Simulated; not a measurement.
Br vacancy in orthorhombic CsPbBr3 (start: the Br(1) site; 80-site cell, 1×2×1 shifted sampling). All values below come from PBE without spin–orbit coupling, PAW (plane waves to 420 eV). Total energies of the localised charge states, counted from that of charge +1, and their image corrections (point charge with alignment); the host's valence-band maximum lies at 2.748 eV on the cells' energy zero and its gap is 2.13 eV.

| charge | moment (μB) | E − E(first) (eV) | correction (eV) |
|---|---|---|---|
| +1 | not spin-polarised | 0.000 | -0.020 |
| 0 | 1.0 | 4.580 | 0.000 |

Problem. Derive the transition levels above the valence-band maximum and say which of them are thermodynamic.

Solution. A level is the Fermi energy at which two charges have equal formation energy: ε(q/q′) = [E(q′) + corr(q′) − E(q) − corr(q)] / (q − q′) − E_VBM.
ε(+1/0) = [(4.580 + 0.000) − (0.000 + -0.020)] / 1 − 2.748 = 1.85 eV
Thermodynamic levels at least 0.1 eV inside the gap: (+1/0) at 1.85 eV. They hold to tenths of an eV in this cell at this level of theory. Spin–orbit coupling, left out here, strongly lowers the conduction band (Pb 6p), so this doesn't settle whether the level stays in the gap. Charges with a result: +1, 0, −1. Others weren't obtained, and one of them could lie lower, also by skipping a charge. At charge −1 the carrier sat in host band states, shallow at most. Flagged in the runs: a host whose relaxation on this sampling wasn't shown to rest, a strain field that reaches the edge of the cell.
